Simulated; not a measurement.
# Relaxation of the atoms of a (001) slab of Zr (cut from a parent of space group no. 194; 4 atoms in the cell) at several settings

```yaml
crystal:
  lattice:
    - [3.21942, 0.00000, 0.00000]
    - [-1.60971, 2.78810, 0.00000]
    - [0.00000, 0.00000, 17.76890]
  atoms:
    - { symbol: Zr, position: [0.99385, 0.97464, 0.72532] }
    - { symbol: Zr, position: [0.01443, 0.01564, 0.43017] }
    - { symbol: Zr, position: [0.34716, 0.67534, 0.27498] }
    - { symbol: Zr, position: [0.64457, 0.33438, 0.56954] }
```

Base: PBE run with an electronic-structure code. Its settings: basis.ecutwfc = 30.9 Ry; kpoints.mp_grid.grid = 7 7 1; hamiltonian.xc = pbe; hamiltonian.pseudopotentials = {kind: paw} (the program's default PAW files); scf.occupations.method = fermi_dirac; scf.occupations.width = 0.0073 Ry.

Each line gives the change from the base single point and the result:

- atoms moved at random; relax: default → atoms; relax.f_tol: default → 0.005 eV/Å: pressure averaged over the cell with its vacuum -0.39 GPa; largest force (vector length) 0.003 eV/Å; relaxation steps 5; free energy against the base single point -61.7 meV/atom.
- atoms moved at random; relax: default → atoms; relax.f_tol: default → 0.1 eV/Å: pressure averaged over the cell with its vacuum -0.52 GPa; largest force (vector length) 0.053 eV/Å; relaxation steps 4; free energy against the base single point -61.5 meV/atom.
- atoms moved at random; scf.convergence.dr2_threshold: default (1e-07 eV) → 0.001 eV; relax: default → atoms; relax.f_tol: default → 0.03 eV/Å: pressure averaged over the cell with its vacuum -0.44 GPa; largest force (vector length) 0.019 eV/Å; relaxation steps 4; free energy against the base single point -61.6 meV/atom.

The starting cell was generated: these elements placed on a structure prototype, without a prior relaxation; it need not be a known phase or ordering of this composition. Its layers are stacked as in double hcp, not as in zirconium's usual hcp phase. The base single point has unrelaxed faces and atoms displaced at random. The three relaxations all start from one other random displacement, so their energies against the base are not the energy gained from their own start.

Keys are those of the program.
